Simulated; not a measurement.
Band offsets of CdSe less InP at a (110) junction, both in the zinc blende type (CdSe held in this type, which need not be the stable form) on the lattice of CdSe, plain interfaces, from a 8/10 superlattice relaxed at PBE. Every level ran on that geometry; hybrids on coarser meshes.

Levels used, each named beside its values: PBE (plane waves to 420 eV, PAW); r2SCAN (plane waves to 500 eV, PAW); HSE06 (plane waves to 420 eV, PAW); HSE06 with spin-orbit coupling (plane waves to 420 eV, PAW). Geometries and values that name no level are of the first. Values not marked SOC have no spin–orbit coupling; PBE gaps are too small against experiment. Its k-point mesh 6×4×1, Fermi–Dirac width 0.01 eV. HSE06 ran on meshes of its own (5×3×5, 4×3×1, 4×3×4); its edges and gaps are taken over the mesh and over extra points off it, mostly where PBE has its edges.

| level | valence offset (eV) | conduction offset (eV) | alignment |
|---|---|---|---|
| r2SCAN | -0.59 | +0.12 | type I |
| HSE06 | ___ | ___ | – |
| HSE06+SOC | ___ | ___ | ___ |

Q: Fill in the missing entries.

A: 
- HSE06, valence offset (eV): -0.68
- HSE06, conduction offset (eV): +0.17
- HSE06+SOC, valence offset (eV): -0.55
- HSE06+SOC, conduction offset (eV): +0.16
- HSE06+SOC, alignment: type I

Q: Why is there no PBE row?

A: PBE closes the gap, or all but closes it, in a layer or in the superlattice, so band counts don't tell its edges and its line-up can't be trusted.
